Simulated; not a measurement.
Start from Si in the diamond structure (space group Fd-3m, No. 227; a = 5.434 Å).

One thing is altered: the cell is scaled by 1.0176 in all directions; the atoms relax in the strained cell.

Levels (PAW): PBEsol (420 eV, no spin-orbit coupling); r2SCAN (500 eV, without spin-orbit coupling); HSE06 (420 eV, scalar-relativistic without spin-orbit coupling).

One geometry, relaxed with PBEsol, under each level:

Notes on the quantities. hole mass: degenerate bands, along [100].

```csv
level,band gap,lowest conduction level above the VBM at special points,electron mass,hole mass,pressure
PBEsol,0.56 eV,X 0.69 eV; U 1.17 eV; K 1.17 eV; L 1.27 eV,"0.93 mₑ along k, 0.20 mₑ across (off the special points)","0.14, 0.27, 0.27 mₑ (at Γ)",-43.9 kbar
r2SCAN,0.85 eV,X 1.00 eV; U 1.49 eV; K 1.49 eV; L 1.67 eV,"0.96 mₑ along k, 0.19 mₑ across (off the special points)","0.15, 0.26, 0.26 mₑ (at Γ)",-40.9 kbar
HSE06,[?],[?],–,–,–
```

### Question
Give the withheld HSE06 results.

### Answer

- HSE06, band gap: 1.23 eV
- HSE06, lowest conduction level above the VBM at special points: X 1.38 eV; U 1.88 eV; K 1.88 eV; Γ 3.29 eV

Single points use the geometry relaxed with PBEsol. Their cutoffs differ, which shifts pressures a little. HSE06 was sampled on its mesh, a few special points and the semilocal edge points, so its gap is an upper bound. Effective masses come from finite differences of ±0.01 Å⁻¹. Along k means along the line from Γ to the band edge. No phonon test of stability was made.
